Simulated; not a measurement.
A structure of PbZrO3/KNbO3 cubic perovskite (001) superlattice K3Nb4Pb5Zr4O24 on PbZrO3, with like interfaces (PbZrO3 and KNbO3 held in this type, which need not be the stable form; untilted and non-polar, as the cell's symmetry holds it, where a distortion can lie lower) off equilibrium:

```yaml
crystal:
  lattice:
    - [4.18638, 0.00000, 0.00000]
    - [0.00000, 4.18638, 0.00000]
    - [0.00000, 0.00000, 32.66071]
  atoms:
    - { symbol: Pb, position: [0.00000, 0.00000, 0.00000] }
    - { symbol: O, position: [0.50000, 0.50000, 0.00000] }
    - { symbol: Zr, position: [0.50000, 0.50000, 0.06409] }
    - { symbol: O, position: [0.50000, 0.00000, 0.06409] }
    - { symbol: O, position: [0.00000, 0.50000, 0.06409] }
    - { symbol: Pb, position: [0.00000, 0.00000, 0.12818] }
    - { symbol: O, position: [0.50000, 0.50000, 0.12818] }
    - { symbol: Zr, position: [0.50000, 0.50000, 0.19227] }
    - { symbol: O, position: [0.50000, 0.00000, 0.19227] }
    - { symbol: O, position: [0.00000, 0.50000, 0.19227] }
    - { symbol: Pb, position: [0.00000, 0.00000, 0.25636] }
    - { symbol: O, position: [0.50000, 0.50000, 0.25636] }
    - { symbol: Zr, position: [0.50000, 0.50000, 0.32044] }
    - { symbol: O, position: [0.50000, 0.00000, 0.32044] }
    - { symbol: O, position: [0.00000, 0.50000, 0.32044] }
    - { symbol: Pb, position: [0.00000, 0.00000, 0.38453] }
    - { symbol: O, position: [0.50000, 0.50000, 0.38453] }
    - { symbol: Zr, position: [0.50000, 0.50000, 0.44862] }
    - { symbol: O, position: [0.50000, 0.00000, 0.44862] }
    - { symbol: O, position: [0.00000, 0.50000, 0.44862] }
    - { symbol: Pb, position: [0.00000, 0.00000, 0.51271] }
    - { symbol: O, position: [0.50000, 0.50000, 0.51271] }
    - { symbol: Nb, position: [0.50000, 0.50000, 0.57498] }
    - { symbol: O, position: [0.50000, 0.00000, 0.57498] }
    - { symbol: O, position: [0.00000, 0.50000, 0.57498] }
    - { symbol: K, position: [0.00000, 0.00000, 0.63544] }
    - { symbol: O, position: [0.50000, 0.50000, 0.63544] }
    - { symbol: Nb, position: [0.50000, 0.50000, 0.69590] }
    - { symbol: O, position: [0.50000, 0.00000, 0.69590] }
    - { symbol: O, position: [0.00000, 0.50000, 0.69590] }
    - { symbol: K, position: [0.00000, 0.00000, 0.75636] }
    - { symbol: O, position: [0.50000, 0.50000, 0.75636] }
    - { symbol: Nb, position: [0.50000, 0.50000, 0.81681] }
    - { symbol: O, position: [0.50000, 0.00000, 0.81681] }
    - { symbol: O, position: [0.00000, 0.50000, 0.81681] }
    - { symbol: K, position: [0.00000, 0.00000, 0.87727] }
    - { symbol: O, position: [0.50000, 0.50000, 0.87727] }
    - { symbol: Nb, position: [0.50000, 0.50000, 0.93773] }
    - { symbol: O, position: [0.50000, 0.00000, 0.93773] }
    - { symbol: O, position: [0.00000, 0.50000, 0.93773] }
```

Computed with PBE (plane waves to 420 eV, PAW). Scalar-relativistic, without spin–orbit coupling; the runs are not spin-polarised. Its k-point mesh 9×9×1, Fermi–Dirac width 0.05 eV.

### Question
What forces act on the atoms (eV/Å, in the order given), and what is the pressure?

### Answer
| atom | Fx | Fy | Fz |
|---|---|---|---|
| Pb1 | 0.000 | 0.000 | -0.207 |
| O2 | 0.000 | 0.000 | -0.595 |
| Zr3 | 0.000 | 0.000 | 0.406 |
| O4 | 0.000 | 0.000 | -0.083 |
| O5 | 0.000 | 0.000 | -0.083 |
| Pb6 | 0.000 | 0.000 | 0.070 |
| O7 | 0.000 | 0.000 | -0.147 |
| Zr8 | 0.000 | 0.000 | 0.067 |
| O9 | 0.000 | 0.000 | -0.026 |
| O10 | 0.000 | 0.000 | -0.026 |
| Pb11 | 0.000 | 0.000 | 0.000 |
| O12 | 0.000 | 0.000 | 0.000 |
| Zr13 | 0.000 | 0.000 | -0.067 |
| O14 | 0.000 | 0.000 | 0.026 |
| O15 | 0.000 | 0.000 | 0.026 |
| Pb16 | 0.000 | 0.000 | -0.070 |
| O17 | 0.000 | 0.000 | 0.147 |
| Zr18 | 0.000 | 0.000 | -0.406 |
| O19 | 0.000 | 0.000 | 0.083 |
| O20 | 0.000 | 0.000 | 0.083 |
| Pb21 | 0.000 | 0.000 | 0.207 |
| O22 | 0.000 | 0.000 | 0.595 |
| Nb23 | 0.000 | 0.000 | 1.288 |
| O24 | 0.000 | 0.000 | -0.769 |
| O25 | 0.000 | 0.000 | -0.769 |
| K26 | 0.000 | 0.000 | 0.284 |
| O27 | 0.000 | 0.000 | -1.404 |
| Nb28 | 0.000 | 0.000 | 0.925 |
| O29 | 0.000 | 0.000 | -0.167 |
| O30 | 0.000 | 0.000 | -0.167 |
| K31 | 0.000 | 0.000 | 0.000 |
| O32 | 0.000 | 0.000 | 0.000 |
| Nb33 | 0.000 | 0.000 | -0.925 |
| O34 | 0.000 | 0.000 | 0.167 |
| O35 | 0.000 | 0.000 | 0.167 |
| K36 | 0.000 | 0.000 | -0.284 |
| O37 | 0.000 | 0.000 | 1.404 |
| Nb38 | 0.000 | 0.000 | -1.288 |
| O39 | 0.000 | 0.000 | 0.769 |
| O40 | 0.000 | 0.000 | 0.769 |

Pressure: -3.85 GPa.
